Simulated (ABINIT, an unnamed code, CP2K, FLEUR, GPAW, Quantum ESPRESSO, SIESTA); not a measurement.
Cl2 (Cmce, 4 atoms in the cell) computed with different codes at matched settings

Self-consistent single point.

```yaml
crystal:
  lattice:
    - [3.26421, -2.05747, 0.00000]
    - [3.26421, 2.05747, 0.00000]
    - [0.00000, 0.00000, 8.40240]
  atoms:
    - { symbol: Cl, position: [0.88548, 0.11452, 0.60475] }
    - { symbol: Cl, position: [0.11452, 0.88548, 0.39525] }
    - { symbol: Cl, position: [0.61452, 0.38548, 0.10475] }
    - { symbol: Cl, position: [0.38548, 0.61452, 0.89525] }
```

All programs got the same cell, k-point mesh and kind of occupations (in the unnamed code's words: kpoints.mp_grid.grid = 9 9 4; scf.occupations.method = fermi_dirac; scf.occupations.width = 0.02 eV); potentials, basis and cutoffs are each program's usual ones.

```csv
code,model,pressure (GPa),largest force (eV/Å),gap on the mesh (eV),k-points,cutoff
Quantum ESPRESSO,"PBE, SSSP 1.1.2 efficiency (PBE) pseudopotentials",1.67,0.470,2.283,75,40 Ry
CP2K,"PBE, GPW, DZVP-MOLOPT-SR-GTH basis, GTH-PBE potentials (GTH_POTENTIALS)",1.65,0.553,2.155,163,grid 400 Ry
FLEUR,"PBE, all-electron FLAPW (FLEUR), scalar-relativistic valence",–,0.488,2.266,75,Kmax 4.6 1/bohr
GPAW,"PBE, GPAW PAW datasets PBE (gpaw-data 1.0.1)",1.69,0.542,2.263,75,600 eV
unnamed code,"PBE, default PAW files",1.68,0.469,2.265,75,420 eV
ABINIT,"PBE, PAW (JTH v2.0 PBE PAW)",1.77,0.482,2.257,75,707 eV
SIESTA,"GGA PBE, numerical atomic orbitals TZP, PseudoDojo PBE standard norm-conserving potentials (rewritten from UPF to PSML)",-1.24,1.261,2.285,167,grid 400 Ry
```

A dash marks a value that a program does not give, or that is left out as unsure.

Gaps are read on the mesh.

The spread over the programs that give each value: pressure within 3.01 GPa; largest force within 0.792 eV/Å; gap on the mesh within 0.130 eV.

The starting cell comes from a database of computed structures (which also holds hypothetical and non-ambient phases and stackings), without a prior relaxation at this level.

Q: Why do the programs differ, and what cannot be compared?

A: Differences of this kind can come from the potentials, where these differ, and from what each basis and cutoff leave unconverged. The zero of total energies and Fermi levels follows the potentials and each program's conventions, so they are not compared here. CP2K and SIESTA use small atom-centred bases, whose incompleteness enters pressures, forces and empty levels differently from a plane-wave cutoff. FLEUR treats all electrons, but the usual bases taken here (sphere radii, linearisation, local orbitals, empty states) were not tested for convergence, so the values are no reference for the others. The unnamed code's pressure is given at a fixed set of plane waves, as the other plane-wave codes print theirs. The programs reduce the same mesh by symmetry to different extents, which changes the work and not the result. In the pressure, SIESTA (by 2.92) lies more than 1 GPa from the median of the plane-wave programs. In the largest force, SIESTA (1.261 eV/Å) lies far above all the other programs (0.469 to 0.553 eV/Å).

The unnamed code is a first-principles code.

Keys are those of the unnamed code.
